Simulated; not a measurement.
## The (001) (indexed on the two-atom tetragonal cell) surface of TiAl in its 1x1 cell (cut with top plane Al, bottom plane Al)

Computed with PBE (plane waves to 420 eV, PAW).

Slab: 5 atoms, Al3Ti2, 8.1 Å thick at the start (thin: gaps and levels are the slab's own); k 10x10x1, smearing 0.1 eV, dipole-corrected; all atoms relaxed; symmetry of the start imposed; no spin, no spin-orbit, no U.

work function of the top face: 4.14 eV
energy released by relaxation: 0.044 eV
cost: roughly 40 core-seconds
